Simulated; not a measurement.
Relaxed 64-atom cells of (Si,Ge) in the diamond type, of low symmetry and near-random order, with the end members in the same type and cell. Left out are ordered and sheared cells and those that changed their type; one cell stands for each fraction.

Level of theory: PBE (plane waves to 420 eV, PAW). Spin–orbit coupling is left out; PBE gaps are too small against experiment.

| cell | fraction of Ge | volume (Å³/atom) |
|---|---|---|
| Si | 0 | 20.46 |
| GeSi7 | 0.1250 | 20.81 |
| GeSi3 | 0.2500 | withheld |
| GeSi | 0.5000 | 21.97 |
| Ge | 1 | 23.89 |

Problem. Fit y = y0 + (y1 − y0) x − b x (1 − x), with y0 and y1 the end rows to the rows shown by least squares, with x the second column and y the third, and predict the withheld row.

Solution. The fit gives b = 0.80, with a root-mean-square miss of 0.005 on the rows shown. At x = 0.2500 it predicts 21.17; the run gives 21.18, a miss of -0.01.
